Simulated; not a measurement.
Take SiSe2 (space group Ibam, No. 72; made of chains) as the base.

```xyz
6
Lattice="-3.3074 5.6346 2.9663 3.3074 -5.6346 2.9663 3.3074 5.6346 -2.9663" Properties=species:S:1:pos:R:3 pbc="T T T"
Se     2.0562     4.3967     0.0000
Se    -2.0562     4.3967     2.9663
Se     5.3636     1.2379     0.0000
Se     1.2513     1.2379     2.9663
Si     0.0000     0.0000     1.4831
Si     0.0000     0.0000     4.4494
```

Cartesian axes are those of the cell as printed.

Level of theory: PBE (PAW, no spin-orbit coupling).

Base values:

```
Property   Result
--------  -------
Band gap  2.21 eV
```

The change: tensor shear ε_yz = +1.91 % (engineering shear γ = 0.0382); the atoms relax in the strained cell.

How does this affect the stress and band gap?

The stress (xx, yy, zz, yz, xz, xy; compression positive) is (0.00, 0.00, 0.00, -0.01, 0.00, 0.00) GPa; the band gap is nearly the same (2.21 eV against 2.22 eV).

Stability against distortions was not tested. No dispersion term is included, though the crystal is made of layers, chains or molecules, so its spacings can come out too wide.
